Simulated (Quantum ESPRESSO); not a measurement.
# Several settings converged on Yb (Fm-3m, 1 atom in the cell)

```xyz
1
Lattice="0.0000 2.7537 2.7537 2.7537 0.0000 2.7537 2.7537 2.7537 0.0000" Properties=species:S:1:pos:R:3 pbc="T T T"
Yb     0.0000     0.0000     0.0000
```

Base method: PBE, SSSP 1.1.2 precision (PBE) pseudopotentials (plane waves; Quantum ESPRESSO).

Base settings: ecutwfc = 65 Ry; ecutrho = 520 Ry; occupations = smearing; smearing = fd; degauss = 0.0073499 Ry; potentials = {Yb: Yb.GGA-PBE-paw-v1.0.UPF}; K_POINTS = automatic 4 4 4 0 0 0; conv_thr = 1e-10 Ry; mixing_beta = 0.7.

The count of work is k-points × plane waves × bands × iterations; it is no time. Core times come from one kind of shared machine, to one figure; runs under 30 s give none.

**The plane-wave cutoff**

Moved along: ecutrho.

The mesh stays at the base's, so the ladder's end is converged at best in this setting alone.

Only quantities that move along the ladder and can be compared are tabulated.

| ecutwfc | free energy less the last step's (meV/atom) | pressure (GPa) | count of work / last | core time / last (rough) |
|---|---|---|---|---|
| 23 Ry | 194.61 | -3.45 | 0.11 | 0.2 |
| 29 Ry | 101.05 | -4.13 | 0.20 | 0.2 |
| 36 Ry | 19.24 | -3.10 | 0.20 | 0.2 |
| 46 Ry | 10.41 | -2.76 | 0.25 | 0.2 |
| 58 Ry | 1.92 | -2.75 | 0.38 | 0.3 |
| 65 Ry | 1.60 | -2.66 | 0.53 | 0.6 |
| 98 Ry | 0.00 | -2.73 | 1.0 | 1 |

Coarsest ecutwfc that holds the free energy within 5 meV/atom of the last step, with all finer ones: 58 Ry, at 0.38 of the last step's count of work and about 0.3 of the last step's time; the step before is off by 10 meV/atom.

Coarsest ecutwfc that holds the pressure within 0.5 GPa of the last step, with all finer ones: 36 Ry, at 0.20 of the last step's count of work and about 0.2 of the last step's time; the step before is off by 1.4 GPa.

**The cutoff at other steps, with a compressed cell**

Level: DFT, PBE, plane waves, SSSP 1.1.2 efficiency (PBE) pseudopotentials. For Yb this set holds the same file as the precision set.

Moved along: ecutrho.

The second cell is the first with its lattice scaled by 0.98.

The mesh stays at the base's, so the ladder's end is converged at best in this setting alone.

Only quantities that move along the ladder and can be compared are tabulated.

| ecutwfc | free energy less the last step's (meV/atom) | energy of the compressed cell less the first (meV/atom) | pressure (GPa) | count of work / last | core time / last (rough) |
|---|---|---|---|---|---|
| 22 Ry | 204.26 | -41.88 | -3.62 | 0.14 | 0.4 |
| 35 Ry | 24.19 | -38.31 | -3.27 | 0.24 | 0.5 |
| 50 Ry | 6.08 | -38.11 | -2.80 | 0.46 | 0.7 |
| 75 Ry | 0.00 | -37.85 | -2.74 | 1.0 | 1 |

Coarsest ecutwfc that holds the energy of the compressed cell less the first within 2 meV/atom of the last step, with all finer ones: 35 Ry, at 0.24 of the last step's count of work; the step before is off by 4.0 meV/atom.

Coarsest ecutwfc that holds the pressure within 0.2 GPa of the last step, with all finer ones: 50 Ry; the step before is off by 0.53 GPa.

Coarsest ecutwfc that holds the free energy within 5 meV/atom: not settled: the last two steps still differ by 6.1 meV/atom, over half the tolerance, so the ladder does not show it.

**The density cutoff**

The mesh stays at the base's, so the ladder's end is converged at best in this setting alone.

Only quantities that move along the ladder and can be compared are tabulated.

```tsv
ecutrho	free energy less the last step's (meV/atom)	pressure (GPa)	core time / last (rough)
130 Ry	-2.78	-2.76	0.3
260 Ry	-0.34	-2.76	0.3
390 Ry	-0.07	-2.70	0.4
520 Ry	-0.03	-2.66	0.7
780 Ry	0.00	-2.79	1
```

Coarsest ecutrho that holds the free energy within 2 meV/atom of the last step, with all finer ones: 260 Ry, at about 0.3 of the last step's time; the step before is off by 2.8 meV/atom.

Coarsest ecutrho that holds the pressure within 0.1 GPa: not settled: the last two steps still differ by 0.13 GPa, over half the tolerance, so the ladder does not show it.

On the base run: the starting cell has typed, rounded lattice constants, without a prior relaxation at this level. Its lattice was rescaled by up to half a per cent. Spin polarisation is off. Without a gap this mesh is coarse (it stands for a supercell whose shortest vector is 16 Å).
